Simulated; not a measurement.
WS2 under a change: tensor shear ε_xz = +0.73 %

The parent structure is WS₂ in the 2H-MoS2 type structure (space group P6_3/mmc, No. 194; a = 3.115 Å, c = 11.773 Å; layered, stacked along the Cartesian z axis). Axes: x lies along a and z along c of the hexagonal cell.

It is then changed as follows: tensor shear ε_xz = +0.73 % (engineering shear γ = 0.0146), atoms relaxed at fixed cell.

Computed with PBEsol-D3(BJ)/PAW, no SOC. Settings: 12×12×3 k-points, 0.05 eV Fermi–Dirac smearing.

```json
[
 {"quantity": "volume per atom", "base": "16.49 Å³", "changed": "16.49 Å³", "shift": "0.00 Å³"},
 {"quantity": "shortest interatomic distance", "base": "2.389 Å", "changed": "2.387 Å", "shift": "-0.0013 Å"},
 {"quantity": "energy relative to the base (free energy F)", "base": "0 meV/atom", "changed": "+0.4 meV/atom", "shift": "+0.4 meV/atom"},
 {"quantity": "pressure (mean of the normal stresses, compression positive)", "base": "-0.01 GPa", "changed": "0.02 GPa", "shift": "+0.03 GPa"},
 {"quantity": "band gap", "base": "0.65 eV", "changed": "0.66 eV", "shift": "not resolved"},
 {"quantity": "gap character", "base": "–", "changed": "indirect, Γ → k = (0.167, 0.167, 0) in the run's primitive reciprocal basis", "shift": "–"},
 {"quantity": "electron mass", "base": "0.39 mₑ along c, 0.46 mₑ across (off the special points)", "changed": "0.38 mₑ along z, 0.48 mₑ across (off the special points)", "shift": "–"},
 {"quantity": "hole mass", "base": "0.96 mₑ along c, 0.46 mₑ across (at Γ)", "changed": "0.95 mₑ along z, 0.46 mₑ across (at Γ)", "shift": "–"},
 {"quantity": "valence-band top at Γ (three highest levels, from the VBM)", "base": "0.00, -1.26, -1.60 eV", "changed": "0.00, -1.26, -1.60 eV", "shift": "–"},
 {"quantity": "largest internal atomic displacement", "base": "–", "changed": "0.021 Å", "shift": "–"},
 {"quantity": "stress (xx, yy, zz, yz, xz, xy; compression positive)", "base": "–", "changed": "(0.00, 0.01, 0.04, 0.00, -0.50, 0.00) GPa", "shift": "–"}
]
```

Final structure:

```yaml
crystal:
  lattice:
    - [3.11481, 0.00000, 0.02274]
    - [-1.55740, 2.69750, -0.01137]
    - [0.08594, 0.00000, 11.77307]
  atoms:
    - { symbol: W, position: [0.33278, 0.66555, 0.25000] }
    - { symbol: W, position: [0.66722, 0.33445, 0.75000] }
    - { symbol: S, position: [0.34067, 0.66775, 0.61647] }
    - { symbol: S, position: [0.67292, 0.33225, 0.11647] }
    - { symbol: S, position: [0.65933, 0.33225, 0.38353] }
    - { symbol: S, position: [0.32708, 0.66775, 0.88353] }
```

Spin-orbit coupling, missing from the scalar runs, can matter with W. The cells carry an imposed strain or load. Effective masses come from finite differences of ±0.01 Å⁻¹. The conduction-band minimum was taken at k = (0.185, 0.185, 0) on a band path in the base, but at the mesh point (0.167, 0.167, 0) in the sheared cell, so the small differences in gap and electron mass can't be put down to the shear. Stability against distortions was not tested. Labels are those of the standard path for the cell's own space group.
